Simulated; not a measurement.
**A computed series for HfSi2: response to strain**

The parent structure is HfSi2 (space group Cmcm, No. 63; a = 3.6828 Å, b = 14.5980 Å, c = 3.6582 Å). Axes: x, y, z lie along a, b, c of the conventional cell.

Strains are applied to the cell and any free atomic positions relax; under biaxial strain the out-of-plane vector relaxes too; under stress the whole cell relaxes.

The values are results of PBE (PAW, spin-orbit coupling left out), not measurements.

Notes on the quantities. energy relative to the base: free energy F; pressure: mean of the normal stresses, compression positive.

```json
[
 {"change": "base", "energy relative to the base": "0 meV/atom", "pressure": "0.0 GPa", "volume per atom": "16.39 Å³"},
 {"change": "biaxial strain −4.98 %, plane normal [001], relaxed out of plane", "energy relative to the base": "+65 meV/atom", "pressure": "8.9 GPa", "volume per atom": "15.33 Å³"},
 {"change": "biaxial strain −4.33 %, plane normal [001], relaxed out of plane", "energy relative to the base": "…", "pressure": "…", "volume per atom": "…"},
 {"change": "isotropic strain −1.21 %", "energy relative to the base": "+9.2 meV/atom", "pressure": "5.2 GPa", "volume per atom": "15.80 Å³"},
 {"change": "uniaxial strain ε_xx = −5.13 %", "energy relative to the base": "+35 meV/atom", "pressure": "8.2 GPa", "volume per atom": "15.55 Å³"},
 {"change": "uniaxial strain ε_xx = +2.01 %", "energy relative to the base": "+4.7 meV/atom", "pressure": "-2.6 GPa", "volume per atom": "16.72 Å³"},
 {"change": "uniaxial stress, 8 GPa compression along z", "energy relative to the base": "+14 meV/atom", "pressure": "–", "volume per atom": "16.17 Å³"},
 {"change": "tensor shear ε_xy = +1.31 %", "energy relative to the base": "+3.8 meV/atom", "pressure": "0.1 GPa", "volume per atom": "16.39 Å³"}
]
```

### Question
What belongs in the blanks?

### Answer

- biaxial strain −4.33 %, plane normal [001], relaxed out of plane, energy relative to the base: +49 meV/atom
- biaxial strain −4.33 %, plane normal [001], relaxed out of plane, pressure: 7.7 GPa
- biaxial strain −4.33 %, plane normal [001], relaxed out of plane, volume per atom: 15.45 Å³

Without a gap, meshes like the base's 13×13×13 leave anisotropic stresses uncertain by several tenths of a GPa, and small strain energies with them. Stability under load was not tested beyond the relaxation. All final runs are without spin polarisation.
